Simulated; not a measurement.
beta Ga2O3: the defect Fe_Ga

These are PBE, PAW (plane waves to 420 eV) values and carry that method's errors. Cell: 120 sites, 1×3×2 repeats of a cell of 20 atoms; final energies on a 2×2×2 shifted mesh. Site at the start: the Ga(2) site. Finite-size correction: monopole term and site-potential alignment. Dielectric constants: PBE linear response of the host. Host gap at this level: 2.01 eV. A cell of this size leaves errors of a few tenths of an eV. PBE underestimates the host's gap, which shifts levels and can delocalise carriers. Spin–orbit coupling is left out, and no Hubbard U is applied to the open shells. Each state is the lowest found from its start.

Formation energies E_f are given with the Fermi level at the valence-band maximum. Chemical conditions: O-rich (Δμ(Ga) = -4.56 eV, Δμ(Fe) = -2.97 eV, bounded by Fe2O3 (R-3c); only phases computed here count, gases as isolated molecules at 0 K). Reference phases: Fe: bcc Fe, ferromagnetic, Ga: alpha gallium.

Charges with a result: +1, 0, −1. Others weren't obtained, and one of them could lie lower, also by skipping a charge.

```csv
charge,moment (μB),point group,largest move off a lattice site (Å),image correction with alignment (eV),"E_f, O-rich (eV)",above the lowest spin state (eV)
+1,4.0,C1,0.17,0.16,-0.45,0.00
+1†,not spin-polarised,–,0.11,0.15,–,0.58
0,5.0,Cs,0.06,0.00,0.21,0.00
0,1.0,Cs,0.07,0.00,0.52,0.31
−1†,fractional,–,0.09,0.11,–,0.00
−1†,not spin-polarised,–,0.09,0.13,–,0.68
```

† Not settled in this cell, so no level is given: charge −1: fractional moment, a level filled in part, carriers not clearly localised, level within 0.1 eV of a band edge or past it.

Point groups are those of the whole cell at tolerances of 0.03 and 0.1 Å ("near" where only the looser one holds); none is given for unsettled states.

No other site or start that was run ended lower by more than 0.1 eV.

Transition levels above the valence-band maximum: ε(+1/0) = 0.66 eV. With a charge missing or unsettled, these needn't be thermodynamic levels.

Flagged in the runs: a host whose relaxation on this sampling wasn't shown to rest.
